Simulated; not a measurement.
A 118-atom cell of O vacancy + O vacancy in alpha Ga2O3, charge 0, off equilibrium (a step of a relaxation). Level of theory: PBE, PAW (plane waves to 420 eV). 2×2×2 Γ-centred k-points, no spin polarisation. The relaxation began from host sites, with small random moves.

```
118
Lattice="10.116 0.000 0.000 -5.058 8.760 0.000 0.000 0.000 13.623" Properties=species:S:1:pos:R:3 pbc="T T T"
Ga     0.022     0.030     1.917
Ga    -0.051    -0.027     4.863
Ga    -0.008    -0.002     8.772
Ga    -0.008    -0.004    11.660
Ga    -0.007     2.923     0.311
Ga     0.042     2.952     4.205
Ga    -0.058     2.937     7.113
Ga    -0.004     2.918    11.038
Ga     2.524     1.483     2.632
Ga     2.476     1.443     6.527
Ga     2.528     1.469     9.387
Ga     2.525     1.459    13.309
O     -1.756     3.046    10.217
O     -0.758     1.592    12.488
O     -1.562     2.893     5.631
O      1.551    -0.054     3.387
O      0.764     1.319    10.219
O     -0.758     4.246    12.487
O      1.768     0.139     7.949
O      1.008     1.505     1.173
O      1.530     2.912    12.490
O      0.780     4.291     5.716
O      3.295     0.138     1.143
O      1.758     2.787     7.939
O      3.533    -0.003    10.219
O      1.729     3.086     3.369
O      4.070     1.462     7.951
O      3.303     2.785     1.131
Ga    -2.527     4.389     1.964
Ga    -2.516     4.412     4.799
Ga    -2.528     4.372     8.780
Ga    -2.529     4.374    11.666
Ga    -2.534     7.305     0.301
Ga    -2.534     7.325     4.289
Ga    -2.531     7.301     7.110
Ga    -2.534     7.304    11.052
Ga    -0.006     5.834     2.574
Ga    -0.004     5.832     6.505
Ga    -0.008     5.839     9.384
Ga     0.005     5.848    13.316
O     -3.295     5.708     3.415
O     -4.293     7.441    10.214
O     -3.288     5.971    12.484
O     -4.029     7.261     5.646
O     -0.947     4.407     3.384
O     -1.754     5.711    10.216
O     -1.762     5.964     5.675
O     -3.302     8.634    12.490
O     -0.773     4.507     7.945
O     -1.524     5.840     1.138
O     -1.003     7.295    12.486
O     -1.722     8.620     5.633
O      0.764     4.504     1.134
O     -0.768     7.168     7.956
O      0.996     4.389    10.217
O     -0.766     7.424     3.407
O      1.524     5.843     7.947
O      0.763     7.174     1.140
Ga     5.050     0.004     1.961
Ga     5.061    -0.008     4.847
Ga     5.060    -0.004     8.783
Ga     5.061     0.008    11.656
Ga     5.058     2.915     0.300
Ga     5.063     2.925     4.240
Ga     5.050     2.918     7.121
Ga     5.065     2.920    11.052
Ga     7.534     1.441     2.598
Ga     7.543     1.423     6.524
Ga     7.589     1.452     9.393
Ga     7.582     1.463    13.324
O      4.298     1.325     3.411
O      3.303     3.053    10.213
O      4.290     1.595    12.497
O      3.555     2.963     5.706
O      6.578    -0.012     3.463
O      5.825     1.327    10.209
O      5.830     1.587     5.681
O      4.294     4.243    12.481
O      6.824     0.140     7.945
O      6.055     1.452     1.132
O      6.589     2.920    12.497
O      5.820     4.248     5.669
O      8.357     0.138     1.141
O      6.827     2.791     7.952
O      8.582     0.009    10.217
O      6.780     3.095     3.394
O      9.104     1.403     7.940
O      8.362     2.789     1.138
Ga     2.537     4.376     1.963
Ga     2.510     4.434     4.829
Ga     2.529     4.389     8.776
Ga     2.526     4.374    11.654
Ga     2.529     7.309     0.303
Ga     2.502     7.353     4.245
Ga     2.535     7.305     7.114
Ga     2.537     7.302    11.043
Ga     5.055     5.839     2.569
Ga     5.059     5.838     6.513
Ga     5.063     5.840     9.397
Ga     5.066     5.836    13.316
O      1.756     5.710     3.412
O      0.765     7.442    10.218
O      1.768     5.965    12.488
O      0.991     7.306     5.681
O      4.060     4.373     3.401
O      3.295     5.713    10.225
O      3.299     5.979     5.681
O      1.761     8.624    12.480
O      4.297     4.514     7.941
O      3.529     5.848     1.136
O      4.056     7.300    12.495
O      3.248     8.610     5.645
O      5.825     4.521     1.139
O      4.287     7.165     7.940
O      6.045     4.381    10.218
O      4.307     7.457     3.353
O      6.585     5.844     7.952
O      5.824     7.160     1.131
```

Which atoms (counted from 1) feel the largest forces, and how much energy is released by the end of this relaxation?


| atom | Fx | Fy | Fz | size (eV/Å) |
|---|---|---|---|---|
| Ga6 | -1.38 | -1.17 | 0.18 | 1.82 |
| Ga2 | 1.21 | 0.99 | -0.29 | 1.59 |
| Ga94 | 0.42 | -1.11 | -0.21 | 1.21 |
| O22 | -0.04 | -1.02 | -0.60 | 1.19 |
| Ga67 | 1.00 | 0.51 | 0.06 | 1.12 |
| O16 | -0.25 | 0.97 | -0.35 | 1.06 |
Relaxation lowers the energy by 1.54 eV.
